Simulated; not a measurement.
Start of a relaxation of wurtzite ZnO, (0001) cell, strained to ZnO +2.0% (held in plane at the lattice of ZnO strained by +2 %):

```
CELL_PARAMETERS angstrom
      3.34507     0.00000     0.00000
     -1.67254     2.89692     0.00000
      0.00000     0.00000     5.21972
ATOMIC_POSITIONS crystal
  Zn 0.33333 0.66667 0.00000
  O  0.33333 0.66667 0.37600
  Zn 0.66667 0.33333 0.50000
  O  0.66667 0.33333 0.87600
```

Calculation: PBE (plane waves to 420 eV, PAW). Scalar-relativistic, without spin–orbit coupling. Its k-point mesh 12×12×6, Fermi–Dirac width 0.01 eV.

Held fixed: cell quantities a, b, angles; free forces relaxed under 0.01 eV/Å.

Q: What does it relax into, and how much energy is released?

A: The energy falls by 0.020 eV, and the end has space group P6_3mc, which the start had and the run cannot lower.

```
CELL_PARAMETERS angstrom
      3.34507     0.00000     0.00000
     -1.67254     2.89692     0.00000
      0.00000     0.00000     5.19367
ATOMIC_POSITIONS crystal
  Zn 0.33333 0.66667 0.99377
  O  0.33333 0.66667 0.38223
  Zn 0.66667 0.33333 0.49377
  O  0.66667 0.33333 0.88223
```
